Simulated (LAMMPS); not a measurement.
One boundary with several potentials: a symmetric tilt boundary about [1-10] in Fe (bcc), boundary plane (114) of one grain on (-1-14) of the other, Σ9.

The levels:
- EAM-type FeCr.cdeam: classical force field (static), pair style eam/cd, file FeCr.cdeam (LAMMPS); Stukowski, Sadigh, Erhart and Caro, Model Simul Mater Sci Eng, 7, 075005 (2009)
- EAM-type VFe_mm.eam.fs: classical force field (static), pair style eam/fs, file VFe_mm.eam.fs (LAMMPS)
- MEAM AlSiMgCuFe.meam: classical force field (static), pair style meam, file AlSiMgCuFe.meam (LAMMPS); Jelinek, Groh, Horstemeyer, Houze, Kim, Wagner, Moitra and Baskes, Phys Rev B, 85, 245102 (2012)

```tsv
potential	energy	excess volume	lattice constant
EAM-type FeCr.cdeam	1.15 J/m²	0.33 Å	2.855 Å
EAM-type VFe_mm.eam.fs	1.17 J/m²	0.32 Å	2.855 Å
MEAM AlSiMgCuFe.meam	1.18 J/m²	0.31 Å	2.851 Å
```
